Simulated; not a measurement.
## A computed series for AlN: response to strain

Base system: AlN in the wurtzite structure (space group P6_3mc, No. 186; a = 3.130 Å, c = 5.018 Å). Axes: x lies along a and z along c of the hexagonal cell.

Strains are applied to the cell and any free atomic positions relax.

The values are results of an electronic-structure code, PBE, PAW, cutoff 420 eV, without spin-orbit coupling, not measurements.

Notes on the quantities. energy relative to the base: free energy F.

| uniaxial strain ε_xx (%) | energy relative to the base (meV/atom) |
|---|---|
| -3 | 11.7 |
| -1.8 | ? |
| -1.2 | 1.8 |
| -0.6 | 0.5 |
| 0 | 0.0 |

Task: Fit ΔE = Aε² + Bε³ (ε in %) to the rows shown and predict the withheld row.

Result: Least squares on the printed values gives A = 1.24 and B = -0.021 meV/atom (largest residual 0.1 meV/atom); this predicts 4.1 meV/atom, and the run gives 4.1 meV/atom, in agreement.

Whether these cells are dynamically stable was not tested.
